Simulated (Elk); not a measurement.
**Convergence study of shifted k-point meshes for Pd (Fm-3m, 1 atom in the cell)**

```xyz
1
Lattice="0.0000 1.9508 1.9508 1.9508 0.0000 1.9508 1.9508 1.9508 0.0000" Properties=species:S:1:pos:R:3 pbc="T T T"
Pd     0.0000     0.0000     0.0000
```

Method of the run: PBE, all-electron FP-LAPW, Elk's shipped species files, LAPW+lo basis in Elk 10.2.4.

Base settings: xctype = 20; rgkmax = 7.5; stype = 3; swidth = 0.00367493 Ha; ngridk = 10 10 10; gmaxvr = 14 1/bohr; nxoapwlo = 1; rmtscf = 0.94.

In this ladder: vkloff = 0.5 0.5 0.5.

Only quantities that move along the ladder and can be compared are tabulated.

Core times come from one kind of shared machine, to one figure; runs under 30 s give none.

The starting cell has typed, rounded lattice constants, without a prior relaxation at this level. Its lattice was rescaled by up to half a per cent. Spin polarisation is off. Values depend on the basis (sphere radii, cutoffs, local orbitals), which need not be converged.

Steps (ngridk): 2 2 2; 3 3 3; 4 4 4; 5 5 5; 6 6 6; 7 7 7; 8 8 8; 9 9 9; 10 10 10; 11 11 11; 12 12 12; 14 14 14; 15 15 15; 17 17 17; 19 19 19; 21 21 21; 23 23 23; 25 25 25; 28 28 28.

Task: What is the coarsest ngridk that holds the free energy within 5 meV/atom of the last step, with all finer ones?

Result: 6 6 6; the step before is off by 8.0 meV/atom.

| ngridk | free energy less the last step's (meV/atom) | core time / last (rough) |
|---|---|---|
| 2 2 2 | -298.84 | – |
| 3 3 3 | 32.23 | – |
| 4 4 4 | 15.41 | – |
| 5 5 5 | -8.01 | – |
| 6 6 6 | -3.06 | – |
| 7 7 7 | 2.57 | – |
| 8 8 8 | 2.43 | – |
| 9 9 9 | 0.35 | – |
| 10 10 10 | -0.99 | – |
| 11 11 11 | 0.72 | – |
| 12 12 12 | -0.50 | – |
| 14 14 14 | -0.41 | – |
| 15 15 15 | 0.07 | – |
| 17 17 17 | -0.52 | – |
| 19 19 19 | -0.03 | 0.5 |
| 21 21 21 | 0.23 | 0.5 |
| 23 23 23 | -0.04 | 0.5 |
| 25 25 25 | -0.14 | 0.7 |
| 28 28 28 | 0.00 | 1 |

Two neighbours can agree and both be off: 7 7 7 and 8 8 8 differ by 0.14 meV/atom in the free energy, yet lie about 2.4 meV/atom from the last step.
